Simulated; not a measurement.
# Worked sum: energy of one form of TlI over another

We look at the energy of one form of TlI over another. The value is E(A) − E(B), in meV per atom.

A: TlI (CsCl type, Pm-3m), 2 atoms in the cell. Conventional cell: a = b = c = 4.1955 Å, α = β = γ = 90.00°.

B: TlI (Cmcm), 4 atoms in the cell.
```
CELL_PARAMETERS angstrom
      4.57609     0.00000     0.00000
      0.00000     0.00000    -5.23990
     -2.28805     6.45134     0.00000
ATOMIC_POSITIONS crystal
  Tl 0.39214 0.25000 0.78429
  Tl 0.60786 0.75000 0.21571
  I  0.13447 0.25000 0.26893
  I  0.86553 0.75000 0.73107
```

Method: PAW, neutral cells at 0 K with nuclei at rest, on structures from PBE+D3(BJ). The program runs with its default PAW set. Other levels take these structures. The lattices are those relaxed with PBE+D3(BJ), so at other levels the solids can be strained, which adds to the spread. The PBE runs included a D3(BJ) dispersion term, which is taken off here; the LDA runs had none. The runs are scalar-relativistic, without spin-orbit coupling.

Total energies of the cells in eV, at zero smearing width. They compare only within one column; the weights balance every element.

| cell | atoms | weight | PBE | LDA |
|---|---|---|---|---|
| A: TlI (CsCl type) | 2 | +2 | -18958.30473 | -18503.46912 |
| B: TlI (Cmcm) | 4 | −1 | -37916.70953 | -37007.01665 |

PBE: 2 × (-18958.30473) − (-37916.70953) = 0.100 eV; dividing by 4 atoms gives 25 meV/atom.

LDA: 2 × (-18503.46912) − (-37007.01665) = 0.078 eV; dividing by 4 atoms gives 20 meV/atom.

What follows from the PBE value: Against the thermal energy at 300 K, k_BT = 25.9 meV, the difference of 25.0 meV per atom is 0.97 k_BT. To turn the order at 1000 K, where k_BT = 86.2 meV, the higher one would need 0.29 k_B per atom more entropy.
